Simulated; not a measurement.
```yaml
crystal:
  lattice:
    - [4.05039, 0.00000, 0.00000]
    - [0.00000, 5.72812, 0.00000]
    - [0.00000, 0.00000, 15.00000]
  atoms:
    - { symbol: As, position: [0.75000, 0.46953, 0.50000] }
    - { symbol: Al, position: [0.25000, 0.28047, 0.50000] }
```

No spin polarisation.

Calculations: Kohn–Sham DFT with the PBE functional, run with PAW and 420 eV plane waves, scalar-relativistic without spin-orbit coupling, earlier PAW set. Γ-centred 8×6×1 mesh, Fermi–Dirac width 0.05 eV. The cell is a slab with vacuum along z.

Problem. Predict the gap character.

Solution. Direct at U.

Problem. Predict the band gap.

Solution. 0.11 eV.

Problem. What is the computed layer's space group (with vacuum)?

Solution. Pmm2 (No. 25).

Whether these cells are dynamically stable was not tested. The cell was made from AlAs in the zinc blende structure (space group F-43m, No. 216) by this change: a free-standing slab of 1 layer (2 atoms, 2 a layer) is cut normal to [110], with 15 Å of vacuum and the in-plane cell held at bulk. A zero or small gap of AlAs can be the functional's error rather than a property of the material.
